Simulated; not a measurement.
How far PBE-D3(BJ) and r2SCAN+rVV10 part for CrI3, Cr → Cd

Consider CrI3 in the BiI3 type structure (space group R-3, No. 148; a = 6.8182 Å, c = 19.4777 Å (hexagonal axes); ferromagnetic; layered, stacked along the Cartesian z axis).

(Cell as relaxed with PBE-D3(BJ).)

Levels (PAW): PBE-D3(BJ) (420 eV, without spin-orbit coupling); r2SCAN+rVV10 (500 eV, no spin-orbit coupling).

Each level relaxes its own structure.

```csv
base,PBE-D3(BJ),r2SCAN+rVV10
volume per atom,32.67 Å³,34.11 Å³
lattice parameter a,6.818 Å,6.892 Å
band gap,1.08 eV,1.32 eV
largest site moment,2.92 μB,3.07 μB
```

Now apply this change: Cd takes the place of Cr on all its sites; the structure is relaxed again.

```tsv
quantity	PBE-D3(BJ)	r2SCAN+rVV10
shortest interatomic distance	2.961 Å	(withheld)
c/a ratio	3.197	(withheld)
band gap	zero	(withheld)
```

Predict the r2SCAN+rVV10 column.


- shortest interatomic distance, r2SCAN+rVV10: 2.954 Å
- c/a ratio, r2SCAN+rVV10: 3.176
- band gap, r2SCAN+rVV10: zero

PBE-D3(BJ)'s shortest interatomic distance lies 0.007 Å above r2SCAN+rVV10's (0.2 %); PBE-D3(BJ)'s c/a ratio lies 0.0202 above r2SCAN+rVV10's; the two agree on the band gap. Neither level is exact; r2SCAN+rVV10 is the comparison here, not a measurement.

Other magnetic orders, which the real material may have, were not ruled out. With I present, leaving out spin-orbit coupling can change the band edges. Whether these cells are dynamically stable was not tested. As relaxed here, CdI3 is a hypothetical phase, not in the database extracts checked. Spin-polarised in the final run: PBE-D3(BJ) base and r2SCAN+rVV10 base; the other runs are not.
